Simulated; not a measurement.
Consider the following.

Host crystal: wurtzite ZnO, with a band gap (PBE, scalar-relativistic without spin-orbit coupling).

End structure of Cl on the 1x1 (10-10) surface of wurtzite ZnO (cut with top plane O + Zn), one in a 2x1 cell, started at the site 'hollow O-O-Zn-Zn-Zn':

```xyz
33
Lattice="6.5590 0.0000 0.0000 0.0000 5.2938 0.0000 0.0000 0.0000 28.5000" Properties=species:S:1:pos:R:3 pbc="T T T"
O      1.6397     1.9980     9.5337
O      4.9192     1.9980     9.5337
Zn     1.6397     5.4592     9.8703
Zn     4.9192     5.4592     9.8703
O      0.0000     4.6170    10.4747
O      3.2795     4.6170    10.4747
Zn     0.0000     2.6193    10.3425
Zn     3.2795     2.6193    10.3425
O      0.0000     1.9680    12.3364
O      3.2795     1.9680    12.3364
Zn     0.0000     5.2726    12.4339
Zn     3.2795     5.2726    12.4339
O      1.6397     4.6064    13.3227
O      4.9192     4.6064    13.3227
Zn     1.6397     2.5965    13.2567
Zn     4.9192     2.5965    13.2567
O      1.6880     1.9672    15.1710
O      4.8709     1.9672    15.1710
Zn     1.6593     5.2600    15.2325
Zn     4.8997     5.2600    15.2325
O      0.0000     4.5925    16.0606
O      3.2795     4.6043    16.1478
Zn     0.0000     2.6058    16.0298
Zn     3.2795     2.5978    16.2451
O      0.0000     1.8651    17.8277
O      3.2795     1.9297    18.1941
Zn     0.0000     5.1970    18.0362
Zn     3.2795     5.2095    18.1324
O      1.6277     4.5008    18.7545
O      4.9313     4.5008    18.7545
Zn     1.5206     2.5881    18.9706
Zn     5.0384     2.5881    18.9706
Cl     0.0000     2.2047    20.7557
```

Set-up: 33 atoms, 9.4 Å thick at the start under the adsorbate (thin: gaps and levels are the slab's own); mesh 3x4x1; 0.01 eV smearing; dipole correction on; single point; on the structure that PBE left under its start's symmetry; spin-polarised, ending with about 0.8 μB a cell, a value that depends on the mesh; orders that need a larger cell were not tried, no spin-orbit, no U, no dispersion correction. The slab shows no gap over 0.04 eV on its mesh. The program's check for a lower electronic state was not made. At the end it is bonded to 2 Zn. In PBE it is, or lies within 0.03 eV of, the lowest of the starts that converged; the order may differ at this level.

A negative adsorption energy means that the adsorbate is more stable on the surface than in its reference.

Question: Estimate the change of the step from the bottom to the top vacuum level, against the clean slab that r2SCAN, at the PBE geometry and the start's symmetry run with an electronic-structure code returns for this input.

Answer: 1.41 eV

Question: Estimate the adsorption energy against ½ Cl2(g) at the same level that r2SCAN, at the PBE geometry and the start's symmetry returns for this input.

Answer: -46 kJ/mol

Question: What work function of the top face does r2SCAN, at the PBE geometry and the start's symmetry give?

Answer: 7.39 eV
